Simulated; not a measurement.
**Thickness series in MoSe2**

The parent structure is MoSe2 in the 2H-MoS2 type structure (space group P6_3/mmc, No. 194; a = 3.2771 Å, c = 12.7318 Å; layered, stacked along the Cartesian z axis).

Free-standing slabs (3 atom(s) a layer) normal to the stacking axis with 15 Å of vacuum; in-plane cell relaxed.

Calculations: DFT with PBE-D3(BJ), PAW potentials and a 420 eV plane-wave cutoff, no SOC.

For the base:

The band gap is 0.74 eV.

**Question.** The aim is a band gap between 1.05 eV and 1.12 eV. Which of these changes reaches it?
A) 2 layers
B) 3 layers
C) 1 layer

**Answer.** A, 2 layers. It gives 1.10 eV; 3 layers gives 0.92 eV; 1 layer gives 1.55 eV. Changes not listed may reach it too

Whether these cells are dynamically stable was not tested.
